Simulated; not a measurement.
**LiNbO3, pressure series**

Base system: LiNbO$_{3}$ (space group R-3c, No. 167; a = 5.2230 Å, c = 13.7950 Å (hexagonal axes)).

Cell and atoms are relaxed at each pressure.

Calculations: PBE, spin-orbit coupling left out.

| case | band gap | volume per atom | width of the top valence band |
|---|---|---|---|
| base | 2.50 eV | 10.86 Å³ | 0.35 eV |
| pressure −2 GPa | 2.46 eV | 11.02 Å³ | 0.35 eV |
| pressure −1 GPa | 2.48 eV | 10.94 Å³ | 0.35 eV |
| pressure 0.3 GPa | 2.51 eV | 10.84 Å³ | 0.35 eV |
| pressure 0.7 GPa | 2.52 eV | 10.81 Å³ | 0.35 eV |
| pressure 1.5 GPa | 2.54 eV | 10.75 Å³ | 0.35 eV |
| pressure 3 GPa | 2.57 eV | 10.65 Å³ | 0.36 eV |
| pressure 5 GPa | 2.61 eV | 10.52 Å³ | 0.36 eV |
| pressure 7.5 GPa | 2.65 eV | 10.37 Å³ | 0.37 eV |
| pressure 10 GPa | 2.67 eV | 10.24 Å³ | 0.40 eV |

Load acts through the strain it causes; cell and atoms are relaxed under it. No phonon test of stability was made. No other phases were tried under pressure.
